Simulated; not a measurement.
Start from BaTiO3 in the cubic perovskite structure (space group Pm-3m, No. 221; a = 3.994 Å).

The other end (x = 1) is BaZrO3 in the cubic perovskite structure (space group Pm-3m, No. 221): 14.87 Å³/atom, gap 3.74 eV.

Calculations: plane-wave PAW DFT at the r2SCAN level (unnamed code 500 eV), no spin-orbit coupling, earlier PAW set.

Before the change:

- Volume per atom = 12.75 Å³
- Band gap = 2.18 eV

One thing is altered: Zr replaces 50.0 % of the Ti, ordered in a cell of 10 atoms (starting symmetry Fm-3m) and fully relaxed.

Starting cell:

```yaml
crystal:
  lattice:
    - [-4.10227, -4.10227, 0.00000]
    - [-4.10227, 0.00000, -4.10227]
    - [0.00000, -4.10227, -4.10227]
  atoms:
    - { symbol: Ba, position: [0.00000, 0.00000, 0.00000] }
    - { symbol: Ba, position: [0.50000, 0.50000, 0.50000] }
    - { symbol: Ti, position: [0.75000, 0.75000, 0.75000] }
    - { symbol: Zr, position: [0.25000, 0.25000, 0.25000] }
    - { symbol: O, position: [0.00000, 0.00000, 0.50000] }
    - { symbol: O, position: [0.50000, 0.50000, 0.00000] }
    - { symbol: O, position: [0.50000, 0.00000, 0.00000] }
    - { symbol: O, position: [0.00000, 0.50000, 0.50000] }
    - { symbol: O, position: [0.00000, 0.50000, 0.00000] }
    - { symbol: O, position: [0.50000, 0.00000, 0.50000] }
```

### Question
What does the calculation give for the volume per atom and band gap after the change?

### Answer
The volume per atom increases by 0.99 Å³ (12.75 Å³ → 13.74 Å³); the band gap goes up by 0.63 eV, from 2.18 eV to 2.81 eV.

These are small ordered cells, not random alloys; other orderings at the same x differ. Stability against distortions was not tested. The final runs are not spin-polarised. Many cubic perovskites are stable only at high temperature; tilts and polar distortions were not tested. This is not the structure that BaTiO3 has at room temperature and ambient pressure.
